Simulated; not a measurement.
The starting structures come from a database of crystals and need not be the phases stable at ambient conditions.

```yaml
crystal:
  lattice:
    - [3.30779, 0.00000, 0.00000]
    - [-1.65390, 2.86463, 0.00000]
    - [0.00000, 0.00000, 4.98288]
  atoms:
    - { symbol: Mg, position: [0.33333, 0.66667, 0.00216] }
    - { symbol: Mg, position: [0.66667, 0.33333, 0.50216] }
    - { symbol: O, position: [0.33333, 0.66667, 0.40244] }
    - { symbol: O, position: [0.66667, 0.33333, 0.90244] }
```

Space group of this cell: P6_3mc, wurtzite. The cell is taken as given; by r2SCAN its mean pressure is -0.6 GPa.

Level of theory: r2SCAN (plane waves, PAW).

The current runs along the normal of the first two printed vectors; no spin-orbit coupling. Scaled by the factor s: both lengths across the current (ions clamped). Meshes 12×12×6 and 12×12 across the current in all rows.

```
s     mean pressure (GPa)  slowest mid-gap decay constant κ (1/Å)
----  -------------------  --------------------------------------
0.98                  5.3                                       ?
1.00                 -0.6                                   0.316
1.02                 -5.3                                   0.306
```

Question: Take the slope of the slowest mid-gap decay constant κ against ln s from the two given rows, extrapolate to s = 0.98, and say what the run there gives.

Answer: Slope = (0.306 − 0.316) / ln 1.02 = -0.505 1/Å. The line gives 0.316 + (-0.505) × ln 0.98 = 0.326 1/Å. The run gives 0.325 1/Å, which agrees with the line within the rounding of the printed values.
